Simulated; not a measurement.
A structure of TaS2 on TaS2 on TaS2 (TaS2 trigonal-prismatic (1H); facing atoms over hollows or bridges) off equilibrium:

```xyz
9
Lattice="3.3128 0.0000 0.0000 -1.6564 2.8690 0.0000 0.0000 0.0000 33.6200" Properties=species:S:1:pos:R:3 pbc="T T T"
S      1.6564     0.9563     9.0000
Ta     0.0000     1.9127    10.5700
S      1.6564     0.9563    12.1400
S      0.0000     1.9127    15.2400
Ta     1.6564     0.9563    16.8100
S      0.0000     1.9127    18.3800
S      1.6564     0.9563    21.4800
Ta     0.0000     1.9127    23.0500
S      1.6564     0.9563    24.6200
```

These are PBE+D3(BJ) (plane waves to 420 eV, PAW) values and carry that method's errors. No spin–orbit coupling; the runs are not spin-polarised. Its k-point mesh 15×15×1, Fermi–Dirac width 0.05 eV. A dipole correction is on.

Q: What forces act on the atoms (eV/Å, in the order given)?

A: 
| atom | Fx | Fy | Fz |
|---|---|---|---|
| S1 | 0.000 | 0.000 | 0.040 |
| Ta2 | 0.000 | 0.000 | 0.116 |
| S3 | 0.000 | 0.000 | -0.063 |
| S4 | 0.000 | 0.000 | 0.047 |
| Ta5 | 0.000 | 0.000 | 0.000 |
| S6 | 0.000 | 0.000 | -0.047 |
| S7 | 0.000 | 0.000 | 0.063 |
| Ta8 | 0.000 | 0.000 | -0.116 |
| S9 | 0.000 | 0.000 | -0.040 |
